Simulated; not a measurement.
Results of LDA (PAW) for CsCl-type HoRh.

Numerical settings: plane-wave cutoff 500 eV, 16×16×16 k mesh, Fermi–Dirac smearing 0.1 eV, spin-polarised start, scalar-relativistic PAW data made under PBE.

Cell (relaxed at this level):

HoRh is modelled in the cubic space group Pm-3m (No. 221), the CsCl type structure, Pearson symbol cP2. Cell: a = 3.3079 Å, b = 3.3079 Å, c = 3.3079 Å, α = 90.00°, β = 90.00°, γ = 90.00°. Ho on 1a has 8 Rh at 2.865 Å and 6 Ho at 3.308 Å. Rh on 1b is surrounded by 8 Ho at 2.865 Å and 6 Rh at 3.308 Å. (Neighbours: up to the widest gap in distance over summed covalent radii, below 1.35, at either atom.)

### Question
Estimate the magnetic moment (largest site, within a sphere) that the calculation returns.

### Answer

- magnetic moment (largest site, within a sphere) = 3.68 μB

The run finds no gap.

Note: the magnetic order was assumed, not searched for or taken from measurement; the 4f shell is treated without U or exact exchange, so its levels and filling can be wrong; the volume lies 6 % below that of the published cell.

Moments are spin moments.

Spin–orbit coupling is not included.

Static lattice: no zero-point or thermal effects.

Computing time: very roughly 5 core-minutes.

The program is a code for electronic structure.
